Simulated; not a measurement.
## A computed series for PtS2: response to strain

The parent structure is PtS2 in the CdI2 type structure (space group P-3m1, No. 164; layered; relaxed with 0.1 eV smearing). This level binds the layers far too strongly: c comes out much shorter than in real PtS2, and the bands overlap, whereas the real crystal is a semiconductor. The energies below belong to this compressed layer stacking, not to the softer real crystal.

```
PtS2
1.0
    3.55953     0.00000     0.00000
   -1.77976     3.08264     0.00000
    0.00000     0.00000     4.38247
Pt S
1 2
Direct
  0.00000   0.00000   0.00000
  0.33333   0.66667   0.27136
  0.66667   0.33333   0.72864
```

Strains are applied to the cell and any free atomic positions relax.

All numbers come from PBEsol-D3(BJ)/PAW, spin-orbit coupling left out.

Notes on the quantities. energy relative to the base: free energy F.

| isotropic strain (%) | energy relative to the base (meV/atom) |
|---|---|
| -2.5 | 32.8 |
| -2 | ? |
| -1 | 5.0 |
| -0.5 | 1.2 |
| 0 | 0.0 |
| 0.5 | 1.2 |
| 1 | 4.6 |
| 2 | 17.8 |
| 3 | 38.6 |

**Question.** Fit ΔE = Aε² + Bε³ (ε in %) to the rows shown and predict the withheld row.

**Answer.** Least squares on the printed values gives A = 4.81 and B = -0.17 meV/atom (largest residual 0.0 meV/atom); this predicts 20.6 meV/atom, and the run gives 20.7 meV/atom, in agreement.

No phonon test of stability was made. All final runs are without spin polarisation.
